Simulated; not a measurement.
Bare LiF wire along [100], square section, 50 atoms a period

Levels: PBE (plane waves to 420 eV, PAW); r2SCAN (plane waves to 500 eV, PAW); HSE06. Unmarked values and the geometry are of the first. Mesh 1×1×8. No spin polarisation. Periodic along z alone, with about 11 Å of vacuum beside it. An idealised model, cut from the bulk lattice. Only distortions within the start's symmetry and period were free. HSE06 ran on a 1×1×5 mesh and at PBE's edge points. Buckling under compression is shut out by symmetry and the short period.

```
Property                                                                                       Result
---------------------------------------------------------  ------------------------------------------
period along the axis (50 atoms)                                                              3.895 Å
largest distance between nuclei across the axis                                               11.38 Å
energy over the bulk LiF                                                                 +62 meV/atom
PBE gap                                                    6.77 eV, indirect, from the zone edge to Γ
electron mass along the axis (PBE)                                                            1.00 mₑ
hole mass along the axis (PBE)                                                                 2.0 mₑ
valence and conduction edges under the vacuum level (PBE)                            7.69 and 0.92 eV
r2SCAN gap at this geometry                                                                   7.64 eV
HSE06 gap at this geometry                                                                    8.55 eV
axial stiffness dF/dε                                                                          134 nN
```

```
CELL_PARAMETERS angstrom
     19.50000     0.00000     0.00000
      0.00000    19.50000     0.00000
      0.00000     0.00000     3.89472
ATOMIC_POSITIONS crystal
  Li 0.29840 0.29840 0.00000
  F  0.29362 0.29362 0.50000
  F  0.28961 0.39707 0.00000
  Li 0.29253 0.39599 0.50000
  Li 0.29201 0.50000 0.00000
  F  0.28831 0.50000 0.50000
  F  0.28961 0.60293 0.00000
  Li 0.29253 0.60401 0.50000
  Li 0.29840 0.70160 0.00000
  F  0.29362 0.70638 0.50000
  F  0.39707 0.28961 0.00000
  Li 0.39599 0.29253 0.50000
  Li 0.39631 0.39631 0.00000
  F  0.39636 0.39636 0.50000
  F  0.39549 0.50000 0.00000
  Li 0.39492 0.50000 0.50000
  Li 0.39631 0.60369 0.00000
  F  0.39636 0.60364 0.50000
  F  0.39707 0.71039 0.00000
  Li 0.39599 0.70747 0.50000
  Li 0.50000 0.29201 0.00000
  F  0.50000 0.28831 0.50000
  F  0.50000 0.39549 0.00000
  Li 0.50000 0.39492 0.50000
  Li 0.50000 0.50000 0.00000
  F  0.50000 0.50000 0.50000
  F  0.50000 0.60451 0.00000
  Li 0.50000 0.60508 0.50000
  Li 0.50000 0.70799 0.00000
  F  0.50000 0.71169 0.50000
  F  0.60293 0.28961 0.00000
  Li 0.60401 0.29253 0.50000
  Li 0.60369 0.39631 0.00000
  F  0.60364 0.39636 0.50000
  F  0.60451 0.50000 0.00000
  Li 0.60508 0.50000 0.50000
  Li 0.60369 0.60369 0.00000
  F  0.60364 0.60364 0.50000
  F  0.60293 0.71039 0.00000
  Li 0.60401 0.70747 0.50000
  Li 0.70160 0.29840 0.00000
  F  0.70638 0.29362 0.50000
  F  0.71039 0.39707 0.00000
  Li 0.70747 0.39599 0.50000
  Li 0.70799 0.50000 0.00000
  F  0.71169 0.50000 0.50000
  F  0.71039 0.60293 0.00000
  Li 0.70747 0.60401 0.50000
  Li 0.70160 0.70160 0.00000
  F  0.70638 0.70638 0.50000
```
